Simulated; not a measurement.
Response to strain in Pb

Consider Pb in the fcc (Cu type) structure (space group Fm-3m, No. 225; a = 5.0400 Å; relaxed with 0.1 eV smearing). Axes: x, y, z lie along the cube axes.

Strains are applied to the cell and any free atomic positions relax.

Calculations: DFT with PBE, PAW potentials and a 420 eV plane-wave cutoff, no SOC.

Candidates:
(a) uniaxial strain ε_zz = +2.00 %
(b) uniaxial strain ε_zz = −1.50 %
(c) uniaxial strain ε_zz = +2.50 %
(d) uniaxial strain ε_zz = −1.00 %
(e) uniaxial strain ε_zz = −3.00 %

Notes on the quantities. energy relative to the base: free energy F.

Q: Order them by energy relative to the base, highest first.

A: (e) uniaxial strain ε_zz = −3.00 % (+4.5 meV/atom), (c) uniaxial strain ε_zz = +2.50 % (+2.8 meV/atom), (a) uniaxial strain ε_zz = +2.00 % (+1.8 meV/atom), (b) uniaxial strain ε_zz = −1.50 % (+1.1 meV/atom), (d) uniaxial strain ε_zz = −1.00 % (+0.5 meV/atom)

No phonon test of stability was made.
